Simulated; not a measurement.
Consider a periodic stack without vacuum, rock-salt TiN (1 1 1) on LiTaO3 (0 0 1) (film strained to the substrate, started from cuts of the bulks and a machine-learned relaxation): substrate slab Li6Ta6O18, film N12Ti12, surface cells [[0, -1], [1, 0]] and [[1, -2], [2, -1]], film strained by -0.2 and -0.2 %, outermost planes Li/Ta and N/Ti as cut (in the start below, the substrate's lower face has oxygen outermost, with Li above it), which need not be the usual terminations and can put a slab off its formula. Its start:

```yaml
crystal:
  lattice:
    - [5.19138, 0.00000, -0.10350]
    - [2.59569, 4.49587, 0.10518]
    - [-2.96377, -0.85382, 24.16877]
  atoms:
    - { symbol: Li, position: [0.57033, 0.81073, 0.07080] }
    - { symbol: Li, position: [0.96168, 0.14122, 0.15500] }
    - { symbol: Ta, position: [0.23502, 0.14488, 0.56881] }
    - { symbol: Ta, position: [0.24871, 0.47547, 0.08638] }
    - { symbol: O, position: [0.22003, 0.16794, 0.02836] }
    - { symbol: O, position: [0.50451, 0.49198, 0.02817] }
    - { symbol: O, position: [0.89767, 0.77542, 0.02840] }
    - { symbol: O, position: [0.56734, 0.13404, 0.12743] }
    - { symbol: O, position: [0.93344, 0.52574, 0.12735] }
    - { symbol: O, position: [0.32669, 0.76717, 0.12761] }
    - { symbol: Li, position: [0.36192, 0.47389, 0.25300] }
    - { symbol: Li, position: [0.75817, 0.80749, 0.34867] }
    - { symbol: Ta, position: [0.64887, 0.80743, 0.18505] }
    - { symbol: Ta, position: [0.04670, 0.14042, 0.28107] }
    - { symbol: O, position: [0.96958, 0.85779, 0.22374] }
    - { symbol: O, position: [0.33075, 0.10215, 0.22401] }
    - { symbol: O, position: [0.72591, 0.46262, 0.22390] }
    - { symbol: O, position: [0.36742, 0.79645, 0.32031] }
    - { symbol: O, position: [0.72923, 0.18997, 0.32047] }
    - { symbol: O, position: [0.12223, 0.43485, 0.32044] }
    - { symbol: Li, position: [0.15271, 0.14207, 0.44320] }
    - { symbol: Li, position: [0.54772, 0.47804, 0.53636] }
    - { symbol: Ta, position: [0.44311, 0.47482, 0.37690] }
    - { symbol: Ta, position: [0.83890, 0.81002, 0.47302] }
    - { symbol: O, position: [0.76275, 0.52501, 0.41744] }
    - { symbol: O, position: [0.12626, 0.76791, 0.41723] }
    - { symbol: O, position: [0.51954, 0.13118, 0.41712] }
    - { symbol: O, position: [0.16228, 0.47006, 0.51402] }
    - { symbol: O, position: [0.52463, 0.85571, 0.51384] }
    - { symbol: O, position: [0.91048, 0.10695, 0.51371] }
    - { symbol: N, position: [0.57768, 0.15078, 0.61971] }
    - { symbol: N, position: [0.95303, 0.45402, 0.61964] }
    - { symbol: N, position: [0.27421, 0.82958, 0.61967] }
    - { symbol: N, position: [0.33323, 0.48869, 0.72009] }
    - { symbol: N, position: [0.67833, 0.80315, 0.72011] }
    - { symbol: N, position: [0.99265, 0.14388, 0.72010] }
    - { symbol: N, position: [0.06903, 0.81278, 0.82264] }
    - { symbol: N, position: [0.40269, 0.14567, 0.82256] }
    - { symbol: N, position: [0.73551, 0.47923, 0.82262] }
    - { symbol: N, position: [0.80354, 0.14623, 0.92459] }
    - { symbol: N, position: [0.13697, 0.47961, 0.92499] }
    - { symbol: N, position: [0.47043, 0.81290, 0.92533] }
    - { symbol: Ti, position: [0.96217, 0.81150, 0.66067] }
    - { symbol: Ti, position: [0.30741, 0.14497, 0.67878] }
    - { symbol: Ti, position: [0.63062, 0.47846, 0.66388] }
    - { symbol: Ti, position: [0.70515, 0.14518, 0.77122] }
    - { symbol: Ti, position: [0.03232, 0.48216, 0.77121] }
    - { symbol: Ti, position: [0.36797, 0.80932, 0.77121] }
    - { symbol: Ti, position: [0.43494, 0.47979, 0.87260] }
    - { symbol: Ti, position: [0.76882, 0.81229, 0.87261] }
    - { symbol: Ti, position: [0.10263, 0.14630, 0.87257] }
    - { symbol: Ti, position: [0.16337, 0.81679, 0.97161] }
    - { symbol: Ti, position: [0.50516, 0.14641, 0.97146] }
    - { symbol: Ti, position: [0.83436, 0.47621, 0.97151] }
```

The start was prepared with a machine-learned potential, and the result is one local minimum, with the in-plane cell held and forces under 0.04 eV/Å; the film can end far from its bulk form.

These are PBE (plane waves to 420 eV, PAW) values and carry that method's errors. No spin–orbit coupling; the runs are not spin-polarised; PBE gaps are too small against experiment. Its k-point mesh 6×6×1, Fermi–Dirac width 0.05 eV.

### Question
Predict the relaxed interface.

### Answer
- period = 24.05 Å
- gaps between the outermost planes at the two interfaces = 1.20 and 1.29 Å
- Ta–Ti contacts across the interfaces within 1.22 times the sum of covalent radii = 10, mean 3.49 Å
- O–Ti contacts across the interfaces within 1.22 times the sum of covalent radii = 9, mean 2.16 Å
- Li–Ti contacts across the interfaces within 1.22 times the sum of covalent radii = 4, mean 2.92 Å
- N–Ta contacts across the interfaces within 1.22 times the sum of covalent radii = 3, mean 2.04 Å
